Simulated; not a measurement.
# A computed series for CoPtO2: pressure series

Base system: CoPtO$_{2}$ (space group R-3m, No. 166; a = 2.854 Å, c = 17.899 Å (hexagonal axes); non-magnetic).

Cell and atoms are relaxed at each pressure.

Levels (PAW): PBE (420 eV, scalar-relativistic without spin-orbit coupling); PBEsol (420 eV, scalar-relativistic without spin-orbit coupling).

The base cell above is that of PBE; each level relaxes its own structures.

```
case              volume per atom, PBE  volume per atom, PBEsol
----------------  --------------------  -----------------------
pressure −2 GPa               10.62 Å³                      [?]
pressure −1 GPa               10.57 Å³                      [?]
pressure 0.3 GPa              10.51 Å³                 10.08 Å³
pressure 0.7 GPa              10.49 Å³                 10.06 Å³
pressure 1.5 GPa              10.45 Å³                 10.03 Å³
pressure 3 GPa                10.39 Å³                      [?]
pressure 5 GPa                10.30 Å³                  9.90 Å³
pressure 7.5 GPa              10.20 Å³                      [?]
pressure 10 GPa               10.11 Å³                  9.74 Å³
```

Q: Some entries are withheld; estimate them.

A: 
- pressure −2 GPa, volume per atom, PBEsol: 10.17 Å³
- pressure −1 GPa, volume per atom, PBEsol: 10.13 Å³
- pressure 3 GPa, volume per atom, PBEsol: 9.97 Å³
- pressure 7.5 GPa, volume per atom, PBEsol: 9.82 Å³

PBE lies above PBEsol in every row, by 0.37 Å³ to 0.45 Å³. They put the cases in the same order.

Load acts through the strain it causes; cell and atoms are relaxed under it. Whether these cells are dynamically stable was not tested. No other phases were tried under pressure. Seeded moments were not kept for the base. No Hubbard U is applied and the magnetic state is the run's own (CoPtO2 not spin-polarised; CoPtO2 non-magnetic); small cells can't hold the antiferromagnetic order that many such compounds have, so gaps and moments can be off. The base started in P1 and relaxed to R-3m at this level. The final runs are not spin-polarised. An odd electron count without spin: CoPtO2.
